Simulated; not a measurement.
A structure of (Ru,Os) alloy cell OsRu7 (hexagonal close-packed start) off equilibrium:

```
CELL_PARAMETERS angstrom
     -0.00019    -4.74570    -4.31728
      0.00019     4.74570    -4.31728
      5.47957     0.00022     4.31728
ATOMIC_POSITIONS crystal
  Ru 0.58257 0.41601 0.25011
  Ru 0.20908 0.54254 0.00001
  Ru 0.70747 0.04093 0.00001
  Ru 0.33473 0.16793 0.75006
  Ru 0.45852 0.79167 0.49996
  Ru 0.95829 0.29143 0.49996
  Ru 0.08410 0.91754 0.25011
  Ru 0.83213 0.66533 0.75006
  Os 0.54161 0.20860 0.50020
  Ru 0.16824 0.33379 0.25203
  Ru 0.66604 0.83319 0.24923
  Ru 0.29234 0.95820 0.00054
  Os 0.41621 0.58306 0.74927
  Ru 0.91562 0.08375 0.74937
  Ru 0.04268 0.70829 0.50097
  Ru 0.79037 0.45776 0.99813
```

Calculation: r2SCAN (plane waves to 500 eV, PAW). Scalar-relativistic, without spin–orbit coupling; the runs are not spin-polarised. Its k-point mesh 6×6×6, Fermi–Dirac width 0.05 eV.

### Question
What forces act on the atoms (eV/Å, in the order given), and what is the pressure?

### Answer
| atom | Fx | Fy | Fz |
|---|---|---|---|
| Ru1 | -0.028 | -0.056 | -0.080 |
| Ru2 | 0.022 | -0.047 | 0.083 |
| Ru3 | 0.022 | -0.047 | -0.083 |
| Ru4 | 0.014 | 0.060 | 0.111 |
| Ru5 | -0.022 | 0.052 | -0.012 |
| Ru6 | -0.022 | 0.052 | 0.012 |
| Ru7 | -0.028 | -0.056 | 0.080 |
| Ru8 | 0.014 | 0.060 | -0.111 |
| Os9 | -0.040 | 0.012 | 0.000 |
| Ru10 | -0.152 | 0.060 | 0.000 |
| Ru11 | 0.036 | -0.048 | 0.000 |
| Ru12 | -0.031 | 0.021 | 0.000 |
| Os13 | 0.058 | 0.027 | 0.000 |
| Ru14 | 0.061 | -0.077 | 0.000 |
| Ru15 | -0.075 | 0.072 | 0.000 |
| Ru16 | 0.173 | -0.083 | 0.000 |

Pressure: -11.00 GPa.
